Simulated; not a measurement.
Short convergence ladders for a (100) slab of Te (cut from a parent of space group no. 154; 6 atoms in the cell)

```
CELL_PARAMETERS angstrom
      4.64130     0.00000     0.00000
      0.00000     5.91454     0.00000
      0.00000     0.00000    20.07530
ATOMIC_POSITIONS crystal
  Te 0.00573 0.33333 0.39989
  Te 0.62213 0.00000 0.34869
  Te 0.62213 0.66667 0.45109
  Te 0.50573 0.33333 0.60011
  Te 0.12213 0.00000 0.54891
  Te 0.12213 0.66667 0.65131
```

Base method: PBE (plane waves, PAW).

Base settings: basis.ecutwfc = 420 eV; kpoints.mp_grid.grid = 4 3 1; hamiltonian.xc = pbe; hamiltonian.pseudopotentials = {kind: paw} (the program's default PAW files); scf.occupations.method = fermi_dirac; scf.occupations.width = 0.05 eV.

The count of work is k-points × plane waves × bands × iterations; it is no time. Core times come from one kind of shared machine, to one figure; runs under 30 s give none.

**The k-point mesh**

Only quantities that move along the ladder and can be compared are tabulated.

| kpoints.mp_grid.grid | free energy less the last step's (meV/atom) | largest difference of a force vector from the last step's (eV/Å) | count of work / last | core time / last (rough) |
|---|---|---|---|---|
| 2 1 1 | -182.68 | 1.225 | 0.048 | – |
| 2 2 1 | 28.11 | 0.206 | 0.11 | – |
| 3 2 1 | 13.08 | 0.090 | 0.095 | – |
| 3 3 1 | 1.23 | 0.020 | 0.095 | – |
| 4 3 1 | 2.57 | 0.016 | 0.14 | – |
| 5 4 1 | 0.15 | 0.008 | 0.21 | – |
| 6 5 1 | 0.05 | 0.003 | 0.32 | 0.3 |
| 7 6 1 | 0.12 | 0.002 | 0.38 | 0.4 |
| 8 7 1 | 0.02 | 0.001 | 0.48 | 0.5 |
| 10 8 1 | 0.01 | 0.000 | 0.71 | 0.7 |
| 11 9 1 | 0.00 | 0.000 | 0.71 | 0.7 |
| 13 11 1 | 0.00 | 0.000 | 1.0 | 1 |

Coarsest kpoints.mp_grid.grid that holds the free energy within 1 meV/atom of the last step, with all finer ones: 5 4 1, at 0.21 of the last step's count of work; the step before is off by 2.6 meV/atom.

Coarsest kpoints.mp_grid.grid that holds the forces within 0.005 eV/Å of the last step, with all finer ones: 6 5 1, at 0.32 of the last step's count of work and about 0.3 of the last step's time; the step before is off by 0.008 eV/Å.

**The depth of the slab**

On a (100) slab of Te (cut from a parent of space group no. 154; 3 atoms in the cell), and deeper slabs.

Surface energy = (E_slab − N e_bulk)/2A, with e_bulk from the bulk crystal on its finest mesh (285 k-points); errors per atom of slab and bulk, whose meshes differ, grow with N.

The mesh stays at the base's, so the ladder's end is converged at best in this setting alone.

Only quantities that move along the ladder and can be compared are tabulated.

```tsv
atoms	unrelaxed surface energy (J/m²)	gap on the mesh (eV)	count of work / last	core time / last (rough)
3	0.085	1.479	0.040	–
6	0.087	1.120	0.11	–
9	0.090	1.071	0.21	–
12	0.093	1.012	0.36	0.3
15	0.096	0.990	0.51	0.5
18	0.098	0.976	0.77	0.8
21	0.101	0.955	1.0	1
```

State of the unrelaxed surface energy at the end of the ladder: still drifting one way, by 0.005 J/m² over the last two steps, so the last step is no safe reference.

State of the gap on the mesh at the end of the ladder: still drifting one way, by 0.035 eV over the last two steps, so the last step is no safe reference.

On the base run: the starting cell comes from a database of computed structures (which also holds hypothetical and non-ambient phases and stackings), without a prior relaxation at this level. The slab is cut from that crystal, and its faces are unrelaxed. Its lattice was rescaled by up to half a per cent. Spin-orbit coupling is off. Spin polarisation is off, though cut faces can carry moments; a gap of a slab can lie between surface states. Another mesh or the band path of this cell gives a smaller gap, so this value is not converged in the mesh.

Keys are those of the program.
